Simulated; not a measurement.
# Effort and miss along a sweep of kpoints.mp_grid.grid: MoN (Fm-3m, 2 atoms in the cell)

```xyz
2
Lattice="0.0000 2.1785 2.1785 2.1785 0.0000 2.1785 2.1785 2.1785 0.0000" Properties=species:S:1:pos:R:3 pbc="T T T"
Mo     0.0000     0.0000     0.0000
N      2.1785     2.1785     2.1785
```

Method of the run: PBEsol, default PAW files made with PBE (plane waves).

Base settings: basis.ecutwfc = 420 eV; kpoints.mp_grid.grid = 13 13 13; hamiltonian.xc = pbesol; hamiltonian.pseudopotentials = {kind: paw} (the program's default PAW files); scf.occupations.method = methfessel_paxton; scf.occupations.width = 0.1 eV.

Misses are taken against the tightest run, 32 32 32, which need not be fully converged itself. The energy is the free energy per atom.

The count of work is k-points × plane waves × bands × iterations; it is no time, and leaves out set-up, grids and terms that scale otherwise. 

The starting cell comes from a database of computed structures (which also holds hypothetical and non-ambient phases and stackings), without a prior relaxation at this level. Spin polarisation is off; with an odd number of electrons in the cell that forces a metal, and a magnetic state may lie lower. In the base run, with a pressure of about -15 GPa the cell is away from its equilibrium volume at this level. The program's pressure includes its estimate of the finite-basis (Pulay) stress.

```tsv
kpoints.mp_grid.grid	energy less reference (meV/atom)	pressure less reference (GPa)	count of work / reference
1 1 1	7965.97	91.22	0.0030
2 2 2	423.49	10.86	0.0033
3 3 3	151.89	4.82	0.0045
4 4 4	-102.72	-2.81	0.0089
5 5 5	48.30	0.92	0.0093
6 6 6	-7.25	-0.46	0.018
7 7 7	-10.92	-0.35	0.022
9 9 9	5.49	0.10	0.039
10 10 10	3.78	0.11	0.052
12 12 12	4.87	0.22	0.080
13 13 13	-4.30	-0.11	0.094
14 14 14	3.64	0.10	0.12
17 17 17	1.07	0.08	0.18
20 20 20	-0.04	0.01	0.29
25 25 25	-0.54	-0.01	0.51
32 32 32	0.00	0.00	1.0
```

Coarsest setting among those run that, with all tighter ones, holds the energy within 20 meV/atom of the reference: 6 6 6, off by 7.2 meV/atom; it needs 0.018 of the reference's count of work.

Coarsest setting among those run that, with all tighter ones, holds the energy within 10 meV/atom of the reference: 9 9 9, off by 5.5 meV/atom; it needs 0.039 of the reference's count of work. The coarser 6 6 6 also lies inside, but a setting between leaves the range again, so that is luck.

The step from 1 1 1 to 4 4 4: it takes the miss in the energy from 8000 to 100 meV/atom, for 3.0 times the count of work.

Keys are those of the program.
